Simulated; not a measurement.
# Habitual settings against a tight run: Se (P3_121, 3 atoms in the cell)

Self-consistent single point.

```yaml
crystal:
  lattice:
    - [4.54266, 0.00000, 0.00000]
    - [-2.27133, 3.93406, 0.00000]
    - [0.00000, 0.00000, 5.02062]
  atoms:
    - { symbol: Se, position: [0.21789, 0.00000, 0.33333] }
    - { symbol: Se, position: [0.00000, 0.21789, 0.66667] }
    - { symbol: Se, position: [0.78211, 0.78211, 0.00000] }
```

Method: PBE (plane waves, PAW).

Base settings: basis.ecutwfc = 420 eV; kpoints.mp_grid.grid = 6 6 5; hamiltonian.xc = pbe; hamiltonian.pseudopotentials = {kind: paw} (the program's default PAW files); scf.occupations.method = fixed.

Tight run (finer mesh or higher cutoff; not a proven limit): basis.ecutwfc: 420 eV → 590 eV; kpoints.mp_grid.grid: 6 6 5 → 9 9 7; scf.convergence.dr2_threshold: default (1e-07 eV) → 1e-09 eV. It gave top of the valence band (on the code's own zero) 5.62 eV; gap on the k-point mesh 1.27 eV; pressure 0.19 GPa; largest force (vector length) 0.030 eV/Å.

Quick runs, as changes from the base:
- A: the base itself
- B: basis.ecutwfc: 420 eV → 210 eV; kpoints.mp_grid.grid: 6 6 5 → 2 2 2; scf.occupations.method: fixed → fermi_dirac; scf.occupations.width: default → 0.5 eV; scf.convergence.dr2_threshold: default (1e-07 eV) → 0.0001 eV
- C: basis.ecutwfc: 420 eV → 295 eV; kpoints.mp_grid.grid: 6 6 5 → 8 8 8
- D: basis.ecutwfc: 420 eV → 335 eV; kpoints.mp_grid.grid: 6 6 5 → 2 2 2; scf.occupations.method: fixed → fermi_dirac; scf.occupations.width: default → 0.5 eV
- E: basis.ecutwfc: 420 eV → 250 eV; kpoints.mp_grid.grid: 6 6 5 → 6 6 6; scf.convergence.dr2_threshold: default (1e-07 eV) → 0.001 eV
- F: basis.ecutwfc: 420 eV → 250 eV; kpoints.mp_grid.grid: 6 6 5 → 1 1 1; scf.occupations.method: fixed → gaussian; scf.occupations.width: default → 0.2 eV; scf.convergence.dr2_threshold: default (1e-07 eV) → 0.001 eV
- G: kpoints.mp_grid.grid: 6 6 5 → 4 4 4; hamiltonian.xc: pbe → b3lyp [B3LYP]
- H: kpoints.mp_grid.grid: 6 6 5 → 3 3 3; hamiltonian.xc: pbe → hse06 [HSE06]

Energies are extrapolated to zero smearing width, which holds to low order in the width alone.

Dashes: gap of B, D, left out as unsure on this mesh or at this smearing; energy of G, H, another energy zero; count of G, H, another kind of functional, whose work the count does not hold.

Gaps are read on each run's own mesh, which may miss the band edges.

† marks runs with another functional, U, potentials or spin treatment: their distance from the tight run is not a convergence error alone.

The count of work is k-points × plane waves × bands × iterations; it is no time. 

Pressures in the table are the program's without its Pulay estimate, at a fixed set of plane waves; the tight run's value above holds the estimate.

The starting cell comes from a database of computed structures (which also holds hypothetical and non-ambient phases and stackings), without a prior relaxation at this level. Its lattice was rescaled by a random factor within 2.5 % of one.

```tsv
run	energy less tight (meV/atom)	pressure less tight (GPa)	largest miss in a force vector (eV/Å)	gap on the mesh less tight (eV)	count of work / tight
A	0.4	0.00	0.001	0.215	0.18
B	2252.3	-56.90	0.308	–	0.011
C	39.0	-2.36	0.009	-0.088	0.25
D	101.2	0.87	0.405	–	0.023
E	406.0	-16.50	0.057	-0.206	0.10
F	1300.8	-10.56	2.154	0.947	0.0030
G†	–	0.74	0.196	1.241	–
H†	–	-1.83	0.557	1.255	–
```

Among the runs at the tight run's level, the energy misses run from 0.4 to 2252.3 meV/atom.

Keys are those of the program.
